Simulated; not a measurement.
Take Bi$_{2}$Se$_{3}$ in the Bi2Te3 type structure (space group R-3m, No. 166; a = 4.082 Å, c = 27.664 Å (hexagonal axes)) as the base.

It is then changed as follows: the layers are restacked (one layer a cell, next layer shifted by (a₁+a₂)/3, start R-3m; shifts [u, v] are in units of the layer's in-plane vectors (at 120° in hexagonal layers), while a₁, a₂ are such vectors taken at 60°) and relaxed.

Levels (PAW, earlier PAW set): PBEsol-D3(BJ) (420 eV, spin-orbit coupling left out); r2SCAN (500 eV, no spin-orbit coupling).

The geometry is relaxed with PBEsol-D3(BJ).

| Property | Result |
|---|---|
| PBEsol-D3(BJ) band gap | 0.40 eV |
| PBEsol-D3(BJ) smallest direct gap | 0.42 eV |
| PBEsol-D3(BJ) gap character | indirect, Γ–S₀ (8 % along) → Γ |
| PBEsol-D3(BJ) width of the top valence band | 1.18 eV |

Task: What does r2SCAN give at this geometry for the band gap, smallest direct gap, gap character and width of the top valence band?

Result: The band gap rises by 0.36 eV to 0.76 eV; the smallest direct gap rises by 0.35 eV, from 0.42 eV to 0.77 eV; the gap character (in this cell's own zone, which can be folded) is still indirect, Γ–S₀ (8 % along) → Γ; the width of the top valence band hardly moves (1.18 eV against 1.19 eV).

Single points use the geometry relaxed with PBEsol-D3(BJ). Spin-orbit coupling, missing from the scalar runs, can matter with Bi. No phonon test of stability was made. The final runs are not spin-polarised.
